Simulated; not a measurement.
Functionals compared on a constructed model of the (000-1) surface of 4H silicon carbide (in the relaxation 3 B–C bonds formed), C-terminated, (√3x√3)R30° B adatom at T4 (bottom of the slab: 3 H on 3 bottom sites), in the program (plane waves, PAW). The structure was relaxed with PBE; the other rows are single points on it. Cutoff 420 eV (500 eV for r2SCAN). HSE06 used the coarser mesh 4x4x1.

Model: 28-atom slab, 11.1 Å thick at the start with caps and adatoms (thin: gaps and levels are the slab's own), 6x6x1 mesh, Fermi-Dirac 0.025 eV, dipole correction, 6 atoms held, the rest relaxed; symmetry of the start imposed; no spin, no spin-orbit, no U. In PBE it lies 0.26 eV a 1x1 cell over the lowest computed structure of the same composition ((√3x√3)R30° B adatom at H3). These notes are the PBE run's.

| functional | gap of the slab on its k-mesh (eV) | highest filled level below the top vacuum level (eV) | rough cost of the single point |
|---|---|---|---|
| PBE | 2.00 | 5.66 | – |
| r2SCAN | (withheld) | (withheld) | about 60 core-seconds (a rough figure) |

Task: Some entries are withheld; supply them.

Result: 
- r2SCAN, gap of the slab on its k-mesh (eV): 2.31
- r2SCAN, highest filled level below the top vacuum level (eV): 5.81

The program is a code for electronic structure.
